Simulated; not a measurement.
Neutral vacancies and substitutions in the top plane and in the middle of a thin slab of the 1x1 (10-10) surface of wurtzite GaN (cut with top plane Ga + N), one in a 2x2 cell. Formation energies count from the elements' reference phases (gases for N, O, F, Cl, S8 for S). A negative difference means that the defect prefers the surface.

Host crystal: wurtzite GaN, with a band gap (PBE, scalar-relativistic without spin-orbit coupling).

Computed with PBE (plane waves to 420 eV, PAW).

```
defect      at the surface (eV)  in the middle (eV)  surface − middle (eV)
----------  -------------------  ------------------  ---------------------
Al on Ga                  -1.44               -1.80                   0.37
As on Ga                   0.37                3.64                  -3.26
C on N                     3.04                3.28                  -0.24
Ge on Ga                   0.78                1.36                  -0.58
Hf on Ga                      ?               -1.03                      ?
In on Ga                   1.34                1.57                  -0.24
Mg on Ga                   0.34                0.91                  -0.57
Nb on Ga                   0.18                1.41                  -1.23
O on N                    -2.57               -1.42                  -1.14
P on Ga                       ?                2.39                      ?
P on N                    -0.01                2.02                  -2.03
S on N                    -0.59                1.58                  -2.17
Se on N                   -0.31                2.72                  -3.02
Si on Ga                  -0.42               -0.62                   0.21
Sn on Ga                   1.10                2.28                  -1.18
Ti on Ga                  -1.38               -1.08                  -0.29
W on Ga                    2.02                3.45                  -1.43
Y on Ga                   -2.19               -0.90                  -1.28
Zn on Ga                   1.57                2.24                  -0.67
Zr on Ga                  -1.34               -0.82                  -0.52
Ga vacancy                    ?                6.71                      ?
N vacancy                     ?                3.16                      ?
```

Problem. Complete the blanks.

Solution. 
- Hf on Ga, at the surface (eV): -1.29
- Hf on Ga, surface − middle (eV): -0.26
- P on Ga, at the surface (eV): -0.11
- P on Ga, surface − middle (eV): -2.50
- Ga vacancy, at the surface (eV): 5.52
- Ga vacancy, surface − middle (eV): -1.19
- N vacancy, at the surface (eV): 1.54
- N vacancy, surface − middle (eV): -1.62
